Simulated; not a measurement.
Base system: AlN in the wurtzite structure (space group P6_3mc, No. 186; a = 3.114 Å, c = 4.984 Å).

Modification: full substitution N → As, then cell and atoms are relaxed.

Levels (PAW): PBEsol (420 eV, scalar-relativistic without spin-orbit coupling); r2SCAN (500 eV, no spin-orbit coupling).

The geometry is relaxed with PBEsol.

| Property | Value |
|---|---|
| PBEsol lowest conduction level above the VBM at special points | M 1.66 eV; Γ 1.72 eV; L 1.86 eV; K 2.08 eV |
| PBEsol smallest direct gap | 1.72 eV |
| PBEsol gap character | indirect, Γ → L–M (20 % along) |

Problem. What does r2SCAN give at this geometry for the lowest conduction level above the VBM at special points, smallest direct gap and gap character?

Solution. The lowest conduction level above the VBM at special points changes from M 1.66 eV; Γ 1.72 eV; L 1.86 eV; K 2.08 eV to M 2.13 eV; Γ 2.30 eV; L 2.36 eV; K 2.51 eV; the smallest direct gap grows by 0.58 eV to 2.30 eV; the gap character goes from indirect, Γ → L–M (20 % along) to indirect, Γ → M.

Single points use the geometry relaxed with PBEsol. Stability against distortions was not tested. For AlAs in this form, whether it has been made was not checked. This is not the structure that AlAs has at room temperature and ambient pressure.
